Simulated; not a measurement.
How the lattice parameter c of MgTe (P6₃/mmc, No. 194, 4 atoms in the cell; start mp-1017510; another space group than a measured phase of this formula) moves with the method

No measured value is used here.

| level (code) | value (Å) |
|---|---|
| LDA | 6.743 |
| PBE | 6.883 |
| PBEsol | 6.816 |
| PBE-D3(BJ) | 6.780 |

All four cells keep the start's symmetry, so each can be a saddle point above a distorted one. The program's density-functional and Hartree–Fock values are scalar-relativistic unless marked +SOC, with PAW data made under PBE.

A start named mp-… is a Materials Project structure, which need not be a measured phase.

The program is an electronic-structure code.
